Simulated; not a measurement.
**A constructed model of the (111) surface of germanium, 2x2 Ge adatom at T1 (bottom of the slab: 4 H on 4 bottom sites)**

Method: PBE (plane waves to 420 eV, PAW).

Model: 37-atom slab, 14.9 Å thick at the start with caps and adatoms, 4x4x1 mesh, Fermi-Dirac 0.025 eV, dipole correction, 8 atoms held, the rest relaxed; held to the start's symmetry, so lower structures may exist; no spin (in PBE a spin-polarised start ends no clearly lower), no spin-orbit, no U. The slab shows no gap on its mesh. In PBE it lies 0.52 eV a 1x1 cell over the lowest computed structure of the same composition (2x2 Ge adatom at T4).

| Quantity | Value |
|---|---|
| work function of the top face | 4.55 eV |
| energy released by relaxation, whole 2x2 cell | 0.15 eV |
| cost | around 22 core-minutes (rough) |
